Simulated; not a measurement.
Band offsets of ZnSe less ZnS at a (110) junction, both in the zinc blende type on the lattice of ZnSe, plain interfaces, from a 7/7 superlattice relaxed at PBE. Every level ran on that geometry; hybrids on coarser meshes. A dash under alignment means that the type was left unassigned, not that it is another type.

Values marked by level come from PBE (plane waves to 420 eV, PAW); r2SCAN (plane waves to 500 eV, PAW); PBE with spin-orbit coupling (plane waves to 420 eV, PAW); HSE06 (plane waves to 420 eV, PAW); HSE06 with spin-orbit coupling (plane waves to 420 eV, PAW). Geometries and values that name no level are of the first. Values not marked SOC have no spin–orbit coupling; PBE gaps are too small against experiment. Its k-point mesh 6×4×1, Fermi–Dirac width 0.01 eV. HSE06 ran on meshes of its own (5×4×5, 4×3×1, 4×3×5, 4×3×4); its edges and gaps are taken over the mesh and over extra points off it, mostly where PBE has its edges.

```json
[
 {"level": "PBE", "valence offset (eV)": "+0.29", "conduction offset (eV)": "+0.06", "alignment": "–"},
 {"level": "r2SCAN", "valence offset (eV)": "+0.29", "conduction offset (eV)": "+0.12", "alignment": "type II"},
 {"level": "PBE+SOC", "valence offset (eV)": "+0.41", "conduction offset (eV)": "+0.06", "alignment": "–"},
 {"level": "HSE06 edges, PBE line-up", "valence offset (eV)": "…", "conduction offset (eV)": "…", "alignment": "…"},
 {"level": "HSE06", "valence offset (eV)": "…", "conduction offset (eV)": "…", "alignment": "–"},
 {"level": "HSE06+SOC edges, PBE+SOC line-up", "valence offset (eV)": "…", "conduction offset (eV)": "…", "alignment": "…"}
]
```

Q: Some entries are withheld; supply them.

A: 
- HSE06 edges, PBE line-up, valence offset (eV): +0.35
- HSE06 edges, PBE line-up, conduction offset (eV): +0.08
- HSE06 edges, PBE line-up, alignment: type II
- HSE06, valence offset (eV): +0.38
- HSE06, conduction offset (eV): +0.11
- HSE06+SOC edges, PBE+SOC line-up, valence offset (eV): +0.49
- HSE06+SOC edges, PBE+SOC line-up, conduction offset (eV): +0.08
- HSE06+SOC edges, PBE+SOC line-up, alignment: type II

Against the last row, PBE's valence offset differs by -0.20 eV and its conduction offset by -0.02 eV (PBE less that row).
